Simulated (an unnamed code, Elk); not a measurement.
An unnamed-code input for a self-consistent single point of VOs (Pm-3m, 2 atoms in the cell) (DFT, PBEsol, plane waves, PAW files made with PBE):

Unnamed-code input:
```yaml
# VOs
crystal:
  lattice:
    - [2.883811, 0.000000, 0.000000]
    - [0.000000, 2.883811, 0.000000]
    - [0.000000, 0.000000, 2.883811]
  atoms:
    - { symbol: V, position: [0.000000, 0.000000, 0.000000], spin: 2.0 }
    - { symbol: Os, position: [0.500000, 0.500000, 0.500000] }
kpoints:
  mp_grid: { grid: [9, 9, 9] }
hamiltonian:
  xc: pbesol
  pseudopotentials: { paw: { folder: ./paw }, kind: paw }
magnetization:
  spin_polarized: true
scf:
  occupations: { method: fermi_dirac, width: 0.1 }
output:
  forces: true
  eigenvalues: true
  stress: true
```

Question: Write the same calculation as an input for Elk.

Answer: This is the input that was run; spellings and numerical settings could be chosen otherwise.

```
tasks
  0

xctype
  22

spinpol
  .true.

reducebf
  0.8

rgkmax
  7.5

gmaxvr
  14.0

nxlo
  2

lorbcnd
  .true.

rmtscf
  0.87

lmaxi
  2

nempty
  12

swidth
  0.00367493

maxscl
  100

avec
    5.4496129852    0.0000000000    0.0000000000
    0.0000000000    5.4496129852    0.0000000000
    0.0000000000    0.0000000000    5.4496129852

atoms
  2
  'V.in'
  1
  0.0000000000  0.0000000000  0.0000000000    0.0 0.0 -1.0
  'Os.in'
  1
  0.5000000000  0.5000000000  0.5000000000    0.0 0.0 0.0

ngridk
  9 9 9
```

Basis settings and potentials, where a program has them, do not carry over. This input uses DFT, PBEsol, all-electron FP-LAPW, Elk's shipped species files, APW+lo basis with extra local orbitals. Both were run: size of the net moment 0.00 μB/atom in the unnamed code and 0.00 in Elk.

On the unnamed code: the starting cell comes from a database of computed structures (which also holds hypothetical and non-ambient phases and stackings), without a prior relaxation at this level. Its lattice was rescaled by a random factor within 2.5 % of one. For this run, on top of that: lattice scaled by 0.98. The starting moments vanished: the run ended non-magnetic, which need not be the lowest state. The program warned that a starting moment was not kept. With a pressure of about 43 GPa the cell is away from its equilibrium volume at this level.

On Elk: the starting cell comes from a database of computed structures (which also holds hypothetical and non-ambient phases and stackings), without a prior relaxation at this level. Its lattice was rescaled by a random factor within 2.5 % of one. For this run, on top of that: lattice scaled by 0.98. The starting moments vanished: the run ended non-magnetic, which need not be the lowest state. Values depend on the basis (sphere radii, cutoffs, local orbitals), which need not be converged.
